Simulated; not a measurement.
The parent structure is PbSe in the rock salt structure (space group Fm-3m, No. 225; a = 6.1016 Å). Axes: x, y, z lie along the cube axes.

The values are results of PBEsol, PAW, 420 eV (scalar-relativistic without spin-orbit coupling), not measurements.

The change: the cell is scaled by 1.0050 in all directions, atoms relaxed at fixed cell.

### Question
Predict the stress tensor and what it implies for the stiffness.

### Answer
Stress of the strained cell less that of the base (GPa, compression positive):
```
  -0.77    0.00    0.00
   0.00   -0.77    0.00
   0.00    0.00   -0.77
```

Then B = −ΔP/(ΔV/V₀) with ΔV/V₀ = 0.0151 gives secant stiffness values (nonlinear terms included at this strain): B ≈ 51 GPa.

No phonon test of stability was made.
